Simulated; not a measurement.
Starting geometry of a relaxation of a model of amorphous Ti20O43La2, as a machine-learned potential (CHGNet) left it. It is a model cell: composition and starting density were chosen by hand, and all elements were melted together.

```yaml
crystal:
  lattice:
    - [9.35381, 0.00000, 0.00000]
    - [0.00000, 9.35381, 0.00000]
    - [0.00000, 0.00000, 9.35381]
  atoms:
    - { symbol: Ti, position: [0.27311, 0.63977, 0.93856] }
    - { symbol: Ti, position: [0.82355, 0.87774, 0.60464] }
    - { symbol: Ti, position: [0.32654, 0.26988, 0.45148] }
    - { symbol: Ti, position: [0.76772, 0.88862, 0.93076] }
    - { symbol: Ti, position: [0.22580, 0.56535, 0.56165] }
    - { symbol: Ti, position: [0.89567, 0.62436, 0.76880] }
    - { symbol: Ti, position: [0.01052, 0.39842, 0.28486] }
    - { symbol: Ti, position: [0.90966, 0.11210, 0.11485] }
    - { symbol: Ti, position: [0.29649, 0.86333, 0.70575] }
    - { symbol: Ti, position: [0.21018, 0.94698, 0.08064] }
    - { symbol: Ti, position: [0.43615, 0.72065, 0.27843] }
    - { symbol: Ti, position: [0.54078, 0.06097, 0.18517] }
    - { symbol: Ti, position: [0.81453, 0.26116, 0.79010] }
    - { symbol: Ti, position: [0.85593, 0.75600, 0.24871] }
    - { symbol: Ti, position: [0.09780, 0.33839, 0.96189] }
    - { symbol: Ti, position: [0.81538, 0.16886, 0.43144] }
    - { symbol: Ti, position: [0.38309, 0.38475, 0.13674] }
    - { symbol: Ti, position: [0.09151, 0.98911, 0.44593] }
    - { symbol: Ti, position: [0.54604, 0.04662, 0.63100] }
    - { symbol: Ti, position: [0.43786, 0.17556, 0.90163] }
    - { symbol: O, position: [0.83011, 0.10193, 0.93158] }
    - { symbol: O, position: [0.92636, 0.82676, 0.77263] }
    - { symbol: O, position: [0.90178, 0.90283, 0.11313] }
    - { symbol: O, position: [0.48224, 0.49545, 0.27226] }
    - { symbol: O, position: [0.54488, 0.26880, 0.06178] }
    - { symbol: O, position: [0.91228, 0.82968, 0.41723] }
    - { symbol: O, position: [0.37302, 0.43312, 0.57662] }
    - { symbol: O, position: [0.92358, 0.32561, 0.08773] }
    - { symbol: O, position: [0.45378, 0.87472, 0.59101] }
    - { symbol: O, position: [0.38532, 0.21958, 0.26857] }
    - { symbol: O, position: [0.18104, 0.39219, 0.16079] }
    - { symbol: O, position: [0.68164, 0.92494, 0.74819] }
    - { symbol: O, position: [0.31114, 0.67572, 0.42068] }
    - { symbol: O, position: [0.80394, 0.37817, 0.34759] }
    - { symbol: O, position: [0.15835, 0.93118, 0.26887] }
    - { symbol: O, position: [0.29556, 0.30642, 0.92083] }
    - { symbol: O, position: [0.31681, 0.74024, 0.12647] }
    - { symbol: O, position: [0.78536, 0.28790, 0.59545] }
    - { symbol: O, position: [0.67062, 0.69356, 0.26557] }
    - { symbol: O, position: [0.43277, 0.53248, 0.99689] }
    - { symbol: O, position: [0.37465, 0.04664, 0.05145] }
    - { symbol: O, position: [0.93603, 0.05339, 0.56766] }
    - { symbol: O, position: [0.21304, 0.84047, 0.90629] }
    - { symbol: O, position: [0.72988, 0.11843, 0.24207] }
    - { symbol: O, position: [0.14308, 0.41292, 0.43446] }
    - { symbol: O, position: [0.78322, 0.69104, 0.95999] }
    - { symbol: O, position: [0.36649, 0.05062, 0.76333] }
    - { symbol: O, position: [0.04524, 0.57267, 0.65532] }
    - { symbol: O, position: [0.09852, 0.11077, 0.04289] }
    - { symbol: O, position: [0.69453, 0.00930, 0.49542] }
    - { symbol: O, position: [0.31464, 0.65800, 0.73889] }
    - { symbol: O, position: [0.59953, 0.19413, 0.78648] }
    - { symbol: O, position: [0.78205, 0.44575, 0.83998] }
    - { symbol: O, position: [0.21865, 0.12520, 0.50871] }
    - { symbol: O, position: [0.10282, 0.54085, 0.93014] }
    - { symbol: O, position: [0.01231, 0.27570, 0.80033] }
    - { symbol: O, position: [0.95132, 0.58546, 0.23016] }
    - { symbol: O, position: [0.98770, 0.17034, 0.31965] }
    - { symbol: O, position: [0.50685, 0.20930, 0.51546] }
    - { symbol: O, position: [0.61789, 0.94342, 0.04085] }
    - { symbol: O, position: [0.47841, 0.91499, 0.29408] }
    - { symbol: O, position: [0.15394, 0.85746, 0.57875] }
    - { symbol: O, position: [0.76600, 0.66099, 0.62106] }
    - { symbol: La, position: [0.70757, 0.48401, 0.09062] }
    - { symbol: La, position: [0.62866, 0.47222, 0.50887] }
```

Method: PBE, scalar-relativistic without spin-orbit coupling (plane waves to 420 eV, PAW). Sampling: the zone centre alone; Fermi-Dirac width 0.02 eV; no spin polarisation. The cell may change its shape at fixed volume.

Neighbours within Ti-Ti 3.12 Å, Ti-O 2.54 Å, Ti-La 3.54 Å, O-O 1.58 Å, O-La 3.00 Å, La-La 3.96 Å count as bonded. Two cations that share two anions don't count as bonded, nor two that share one unless they lie closer than Ti-Ti 3.04 Å, Ti-La 3.45 Å, La-La 3.85 Å.

**Question.** What does the relaxation do?

**Answer.** The energy falls by 11 meV/atom in 34 steps, and the largest force component goes from 0.48 to 0.025 eV/Å. The run converged. Stress components of up to 1.0 GPa stay. Mean coordination at one set of cut-offs (metal atoms count anions alone where O, N, F or Cl are present): Ti 5.45 to 5.45, O 2.88 to 2.88, La 7.50 to 7.50.

**Question.** Which 6 atoms move most, and how (Å, apart from the cell's own change and a common shift)?

**Answer.** 
```
atom     dx     dy     dz
----  -----  -----  -----
O40    0.03   0.27   0.65
O24   -0.23  -0.37   0.31
Ti11  -0.17  -0.31  -0.27
O37   -0.43   0.07   0.07
O45   -0.33   0.25  -0.07
O51    0.22   0.14   0.32
```
